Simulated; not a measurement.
The reference is GaAs in the rock salt structure (space group Fm-3m, No. 225; a = 5.329 Å; a hypothetical phase, not in the database extracts checked).

The other end (x = 1) is GaP in the rock salt structure (space group Fm-3m, No. 225; a hypothetical phase, not in the database extracts checked): 16.77 Å³/atom, gap zero; this end may not be an ambient phase.

The values are results of r2SCAN (plane waves to 500 eV, PAW, no SOC), not measurements.

Before the change:

Band gap: zero

Now apply this change: a fraction x = 0.25 of the As sites is given to P, ordered in a cell of 8 atoms (starting symmetry I4/mmm) and fully relaxed.

Tabulated Pauling electronegativity and covalent radius: As 2.18, 1.19 Å; P 2.19, 1.07 Å.

Starting cell:

```xyz
8
Lattice="0.0000 -5.2784 0.0000 0.0000 0.0000 -5.2784 5.2784 2.6392 2.6392" Properties=species:S:1:pos:R:3 pbc="T T T"
P      0.0000     0.0000     0.0000
As     0.0000    -2.6392    -2.6392
As     2.6392    -2.6392     0.0000
As     2.6392     0.0000    -2.6392
Ga     2.6392    -2.6392    -2.6392
Ga     2.6392     0.0000     0.0000
Ga     0.0000    -2.6392     0.0000
Ga     5.2784    -2.6392     0.0000
```

Predict the new deviation of the volume from the linear, mean first-shell distances and band gap.

The deviation of the volume from the linear (Vegard-type) interpolation comes out as 0.0 %; the mean first-shell distances comes out as As–Ga 2.652 Å (end compound 2.665 Å), P–Ga 2.605 Å (end compound 2.559 Å); the band gap stays zero.

These are small ordered cells, not random alloys; other orderings at the same x differ. No phonon test of stability was made. The final runs are not spin-polarised.

The program is a quantum-chemistry and plane-wave code.
